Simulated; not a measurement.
Consider SrTe in the rock salt structure (space group Fm-3m, No. 225; a = 6.6067 Å). Axes: x, y, z lie along the cube axes.

All numbers come from PBEsol, spin-orbit coupling left out.

It is then changed as follows: every lattice vector is stretched by 0.50 %, atoms relaxed at fixed cell.

Q: Predict the stress tensor and what it implies for the stiffness.

A: Stress of the strained cell less that of the base (GPa, compression positive):
```
  -0.52    0.00    0.00
   0.00   -0.52    0.00
   0.00    0.00   -0.52
```

Then B = −ΔP/(ΔV/V₀) with ΔV/V₀ = 0.0151 gives secant stiffness values (nonlinear terms included at this strain): B ≈ 34 GPa.

No phonon test of stability was made.
